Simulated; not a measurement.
Input and output of a self-consistent single point for a sheet of TiSe₂ (3 atoms in the cell) (unnamed code)

Computed with LDA (PW92), PAW files made with PBE (plane waves; the unnamed code).

This input was run:

Unnamed-code input:
```yaml
# TiSe2
crystal:
  lattice:
    - [3.663025, 0.000000, 0.000000]
    - [-1.831513, 3.172273, 0.000000]
    - [0.000000, 0.000000, 16.940023]
  atoms:
    - { symbol: Ti, position_ang: [0.000000, 0.000000, 8.470012] }
    - { symbol: Se, position_ang: [-0.000002, 2.114850, 9.940016] }
    - { symbol: Se, position_ang: [1.831514, 1.057423, 7.000007] }
basis:
  ecutwfc: 420.0
kpoints:
  mp_grid: { grid: [8, 8, 1] }
hamiltonian:
  xc: lda
  pseudopotentials: { paw: { folder: ./paw }, kind: paw }
scf:
  occupations: { method: cold, width: 0.1 }
output:
  forces: true
  eigenvalues: true
  stress: true
```

The program printed (abridged):

```
WARN the atoms were moved onto the symmetric positions of the space group found under crystal.symmetry.tolerance 1.0e-5 (fractional …
WARN dft: RAYON_NUM_THREADS=1 ignored (pool sized by the plan → 1); use --threads N
Pseudopotentials: kind: paw
Pseudopotential: Ti, paw, valence charge 12
Pseudopotential: Se, paw, valence charge 16
Crystal: 3 atoms, lattice volume = 196.845 Å³
Basis set: ecut = 420 eV, 3825 PW (Γ)
Bands: 27, of which v1, the nominal top of the filled ones, is band 22 counted from 1 (21 counted from 0)
Symmetry: 12 space group operations
Space group: P-3m1 (ITA 164), of the structure as read, at distance tolerance 5.8e-5 Å
k-points: 10 of 64
PAW frozen core: Ti, regenerated for the run's functional, and the local potential with it
PAW frozen core: Se, regenerated for the run's functional, and the local potential with it
Initial density: superposition of atomic densities (neutral atoms: chi_scale 0, normalization atom)
Initial wavefunctions: pseudopotential atomic-orbital guess
Eigensolver: davidson
Functional: x = slater, c = lda
SCF iter   1: F=—  HF=-13220.571963 eV  |F-HF|=—  |Δ(HF+E_count)|=         —  Δρ=3.43e-2  dr2=2.91e0  ethr=3.10e-3  ⟨swp⟩=7.7  Hψ=1233  notcnv=0
all-band conjugate gradients solve this SCF's bands
preconditioner: auto → Resta (q_TF=auto, 2.125 Å⁻¹)
SCF iter   2: F=—  HF=-13220.507152 eV  |F-HF|=—  |Δ(HF+E_count)|=   6.48e-2  S|Δr|=   7.27e-5  Δρ=4.33e-2  dr2=8.01e0  ethr=3.10e-3  ⟨swp⟩=3.4  Hψ=657  notcnv=0  defer=8  recentre
preconditioner: auto → LDOS
SCF iter   3: F=—  HF=-13220.104950 eV  |F-HF|=—  |Δ(HF+E_count)|=   4.02e-1  S|Δr|=    0.00e0  Δρ=2.05e-2  dr2=1.06e0  ethr=3.10e-3  ⟨swp⟩=3.1  Hψ=475  notcnv=0  defer=8
SCF iter   4: F=—  HF=-13219.887822 eV  |F-HF|=—  |Δ(HF+E_count)|=   2.17e-1  S|Δr|=    0.00e0  Δρ=1.69e-3  dr2=1.00e-2  ethr=2.41e-3  ⟨swp⟩=2.2  Hψ=439  notcnv=0  defer=7
SCF iter   5: F=—  HF=-13219.886585 eV  |F-HF|=—  |Δ(HF+E_count)|=   1.24e-3  S|Δr|=    0.00e0  Δρ=6.22e-4  dr2=8.91e-4  ethr=2.28e-5  ⟨swp⟩=2.5  Hψ=456  notcnv=0  defer=7
SCF iter   6: F=—  HF=-13219.886499 eV  |F-HF|=—  |Δ(HF+E_count)|=   8.61e-5  S|Δr|=    0.00e0  Δρ=1.43e-4  dr2=6.08e-5  ethr=2.02e-6  ⟨swp⟩=2.7  Hψ=483  notcnv=0  defer=7
SCF iter   7: F=—  HF=-13219.886503 eV  |F-HF|=—  |Δ(HF+E_count)|=   3.73e-6  S|Δr|=    0.00e0  Δρ=3.07e-5  dr2=2.30e-6  ethr=1.38e-7  ⟨swp⟩=2.0  Hψ=479  notcnv=0  defer=7
SCF iter   8: F=-13219.886503 eV  HF=-13219.886503 eV  |F-HF|=2.67e-8  |Δ(HF+E_count)|=   1.53e-7  S|Δr|=    0.00e0  Δρ=3.49e-6  dr2=2.11e-8  ethr=2.27e-10  ⟨swp⟩=8.4  Hψ=1478  notcnv=0
SCF 1 converged in 8 iterations: F = -13219.886503 eV  dr2 = 2.11e-8
SCF converged after 8 iterations
Stability not checked (fill_not_monotonic)
Free energy (F): -13219.886503 eV
Harris-Foulkes:  -13219.886503 eV  (|F-HF|=2.67e-8)
Internal energy: -13219.882830 eV  (E = F + TS)
E sigma→0 (E₀):  -13219.885279 eV
Entropy (-TS):   -0.003673 eV (-1.224 meV/atom)
Fermi energy:    -0.770283 eV
--- Per-component energies (eV) ---
  E_band       = -1380.479222
  E_kinetic    = 499.016340
  E_local      = -28602.750450  (includes V_loc(G=0)·N_el)
  E_nonlocal   = -637.122395
  E_hartree    = 14123.366321
  E_xc         = -283.508192
  E_vxc        = -324.651446  (∫ρ·V_xc dr)
  E_paw        = -5084.353186  (= ΣΔE_a)
  E_vpaw       = -561.718583  (= ΣTr[D̂ρ^β])
  E_aug_tail   = -0.000807  (compensation charges beyond the density's cutoff)
  E_ewald      = 6760.708868
  E_core_change = 4.760670  (= ΣΔE_core)
  E_smearing   = -0.003673  (= −TS)
  E_closure    = -0.000000  (closes the sum)
  Σ components = -13219.886503   (vs F -13219.886503, Δ=0.00e0)
--- Forces (eV/Å), atoms counted from 1 ---
  atom   1  Ti     0.00000000     0.00000000     0.00000000
  atom   2  Se     0.00000000    -0.00000000    -0.28605128
  atom   3  Se    -0.00000000     0.00000000     0.28605128
  max |Σ_I F_I| component: 1.11e-16 eV/Å
--- Stress (GPa, compression-positive) ---
       -3.088737       0.000000       0.000000
        0.000000      -3.088737      -0.000000
        0.000000      -0.000000      -0.684679
  P = ⅓ Tr σ = -2.2874 GPa (-22.874 kbar)
  The stress holds the Pulay correction. Without it, at fixed plane waves, as pw.x and ABINIT print it: P = -2.2950 GPa
--- Band table (eV; the first three rows and the last of 10) ---
  k-point 0: bands = ["-58.0436", "-48.1571", "-48.1571", "-48.1568", "-48.1568", "-48.1355", "-48.1355", "-48.1350", "-48.1350", "-48.1246", "-48.1244", "-34.5747", "-34.5576", "-34.5576", "-14.3236", "-13.3025", "-5.0451", "-3.3227", "-3.3227", [...]
  k-point 1: bands = ["-58.0430", "-48.1570", "-48.1570", "-48.1568", "-48.1566", "-48.1356", "-48.1355", "-48.1350", "-48.1349", "-48.1245", "-48.1244", "-34.5727", "-34.5671", "-34.5598", "-14.1828", "-13.2560", "-4.8707", "-3.7491", "-3.2705", [...]
  k-point 2: bands = ["-58.0414", "-48.1569", "-48.1568", "-48.1565", "-48.1563", "-48.1357", "-48.1356", "-48.1349", "-48.1349", "-48.1243", "-48.1242", "-34.5899", "-34.5677", "-34.5648", "-13.8097", "-13.1429", "-4.5109", "-4.3445", "-3.4502", [...]
  k-point 9: bands = ["-58.0387", "-48.1566", "-48.1563", "-48.1561", "-48.1559", "-48.1357", "-48.1355", "-48.1353", "-48.1350", "-48.1239", "-48.1239", "-34.6098", "-34.5922", "-34.5593", "-12.9897", "-12.9866", "-5.0818", "-4.6204", "-4.1476", [...]
```

The run converged in 8 iterations.

The starting cell was generated: these elements placed on a structure prototype, without a prior relaxation; it need not be a known phase or ordering of this composition. Its lattice was rescaled in the plane by a random factor within 2.5 % of one. Spin polarisation is off, so a magnetic state, if there is one, cannot be reached.
